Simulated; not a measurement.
Start from MgS in the rock salt structure (space group Fm-3m, No. 225; a = 5.182 Å).

It is then changed as follows: cell and atoms relaxed at a pressure of 1.5 GPa.

Levels (PAW): PBEsol (420 eV, scalar-relativistic without spin-orbit coupling); r2SCAN (500 eV, without spin-orbit coupling).

The geometry is relaxed with PBEsol.

| Quantity | Result |
|---|---|
| PBEsol lowest conduction level above the VBM at special points | X 2.76 eV; Γ 3.84 eV; U 3.85 eV; K 3.85 eV |
| PBEsol smallest direct gap | 3.84 eV |
| PBEsol hole mass | 0.25, 0.90, 0.90 mₑ (at Γ) |

Problem. How does going to r2SCAN change the lowest conduction level above the VBM at special points, smallest direct gap and hole mass?

Solution. The lowest conduction level above the VBM at special points goes from X 2.76 eV; Γ 3.84 eV; U 3.85 eV; K 3.85 eV to X 3.53 eV; Γ 4.90 eV; U 4.59 eV; K 4.59 eV; the smallest direct gap grows by 1.067 eV to 4.90 eV; the hole mass (degenerate bands, along [100]) goes from 0.25, 0.90, 0.90 mₑ (at Γ) to 0.28, 0.90, 0.90 mₑ (at Γ).

Single points use the geometry relaxed with PBEsol. Their cutoffs differ, which shifts pressures a little. Load acts through the strain it causes; cell and atoms are relaxed under it. Masses are band curvatures over ±0.01 Å⁻¹ around the edge. Stability against distortions was not tested.
